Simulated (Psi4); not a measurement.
Psi4 1.11, B3LYP/def2-svp: Mo(O)(NtBu)(NH2)(Me) (CC(C)(C)[N]=[Mo]([CH3])([NH2])=[O]), 23 atoms. The geometry is a generated start, not checked to be a minimum at this level.

```json
{
 "task": "gradient",
 "method": "b3lyp",
 "basis": "def2-svp",
 "memory": "7 GB",
 "scf_type": "df (default)",
 "guess": "auto, which took SAD (default)",
 "diis_max_vecs": "10 (default)",
 "scf_initial_accelerator": "adiis (default)",
 "e_convergence": "1e-08 (default)",
 "d_convergence": "1e-08 (default)",
 "effective_core_potentials": "those of the basis set, past Kr",
 "basis functions (reference run)": "213",
 "grid points (reference run)": "4097444"
}
```

```xyz
23

Mo    -0.2605     1.0727     1.4648
O      1.0953     1.1423     2.3943
N     -0.1809     0.2683    -0.0781
C      0.5180    -0.4575    -1.0697
C      0.0632    -0.0458    -2.4808
C      2.0201    -0.1649    -0.8914
C      0.2635    -1.9608    -0.8578
H      0.6225    -0.5918    -3.2381
H     -0.9975    -0.2549    -2.6037
H      0.2238     1.0212    -2.6208
H      2.6218    -0.7542    -1.5806
H      2.2049     0.8952    -1.0653
H      2.2998    -0.3984     0.1398
H      0.8215    -2.5484    -1.5830
H      0.5760    -2.2339     0.1505
H     -0.7976    -2.1752    -0.9657
N     -1.2983     2.6732     1.2888
H     -1.2904     3.4154     1.9975
H     -1.8244     3.0267     0.4863
C     -1.4862    -0.2987     2.6081
H     -1.3252    -1.3611     2.3926
H     -2.5540    -0.1003     2.4283
H     -1.3154    -0.1688     3.6840
```

Yardstick: the run with dft_radial_points = 200, dft_spherical_points = 974, dft_pruning_scheme = none (default), which is not proven converged either. One run each, on a shared machine, so no times are given.

Settings tried, all else as in the reference:
- dft_radial_points = 99, dft_spherical_points = 590, dft_pruning_scheme = treutler
- dft_radial_points = 150, dft_spherical_points = 770
- dft_radial_points = 75 (default), dft_spherical_points = 302 (default), dft_pruning_scheme = treutler
- dft_radial_points = 75 (default), dft_spherical_points = 434
- dft_radial_points = 35, dft_spherical_points = 110
- dft_radial_points = 50, dft_spherical_points = 194
- dft_radial_points = 25, dft_spherical_points = 50
- dft_radial_points = 75 (default), dft_spherical_points = 302 (default)
- dft_radial_points = 99, dft_spherical_points = 590
- dft_radial_points = 75 (default), dft_spherical_points = 302 (default), dft_pruning_scheme = robust

### Question
Which of these stay within 1.0 meV/atom in energy, 10 meV/Å in forces (largest component) of the reference run?

### Answer
Within it: dft_radial_points = 150, dft_spherical_points = 770; dft_radial_points = 99, dft_spherical_points = 590; dft_radial_points = 75 (default), dft_spherical_points = 434; dft_radial_points = 99, dft_spherical_points = 590, dft_pruning_scheme = treutler. Outside: dft_radial_points = 75 (default), dft_spherical_points = 302 (default), dft_pruning_scheme = treutler; dft_radial_points = 75 (default), dft_spherical_points = 302 (default); dft_radial_points = 75 (default), dft_spherical_points = 302 (default), dft_pruning_scheme = robust; dft_radial_points = 50, dft_spherical_points = 194; dft_radial_points = 35, dft_spherical_points = 110; dft_radial_points = 25, dft_spherical_points = 50.

```json
[
 {"setting": "the reference", "grid points": "4097444", "energy against the reference": "—", "difference in forces (largest component)": "—"},
 {"setting": "dft_radial_points = 150, dft_spherical_points = 770", "grid points": "2446903", "energy against the reference": "under 0.001 meV/atom", "difference in forces (largest component)": "0.68 meV/Å"},
 {"setting": "dft_radial_points = 99, dft_spherical_points = 590", "grid points": "1241981", "energy against the reference": "under 0.001 meV/atom", "difference in forces (largest component)": "1.1 meV/Å"},
 {"setting": "dft_radial_points = 75 (default), dft_spherical_points = 434", "grid points": "696013", "energy against the reference": "−0.0038 meV/atom", "difference in forces (largest component)": "3.7 meV/Å"},
 {"setting": "dft_radial_points = 99, dft_spherical_points = 590, dft_pruning_scheme = treutler", "grid points": "663153", "energy against the reference": "+0.080 meV/atom", "difference in forces (largest component)": "3.8 meV/Å"},
 {"setting": "dft_radial_points = 75 (default), dft_spherical_points = 302 (default), dft_pruning_scheme = treutler", "grid points": "272655", "energy against the reference": "+0.043 meV/atom", "difference in forces (largest component)": "21 meV/Å"},
 {"setting": "dft_radial_points = 75 (default), dft_spherical_points = 302 (default)", "grid points": "484703", "energy against the reference": "−0.026 meV/atom", "difference in forces (largest component)": "21 meV/Å"},
 {"setting": "dft_radial_points = 75 (default), dft_spherical_points = 302 (default), dft_pruning_scheme = robust", "grid points": "336543", "energy against the reference": "−0.026 meV/atom", "difference in forces (largest component)": "21 meV/Å"},
 {"setting": "dft_radial_points = 50, dft_spherical_points = 194", "grid points": "210922", "energy against the reference": "+0.053 meV/atom", "difference in forces (largest component)": "29 meV/Å"},
 {"setting": "dft_radial_points = 35, dft_spherical_points = 110", "grid points": "83980", "energy against the reference": "−0.46 meV/atom", "difference in forces (largest component)": "130 meV/Å"},
 {"setting": "dft_radial_points = 25, dft_spherical_points = 50", "grid points": "27321", "energy against the reference": "+5.5 meV/atom", "difference in forces (largest component)": "510 meV/Å"}
]
```

Total energies are compared; such shifts often cancel in part in energy differences. The gradients leave out the derivatives of the grid weights. No test of the SCF solution's stability was run. Also tried and not ranked: dft_radial_points = 99, dft_spherical_points = 590, dft_pruning_scheme = robust (same energy as a listed run). The tolerance is a choice made for this comparison.
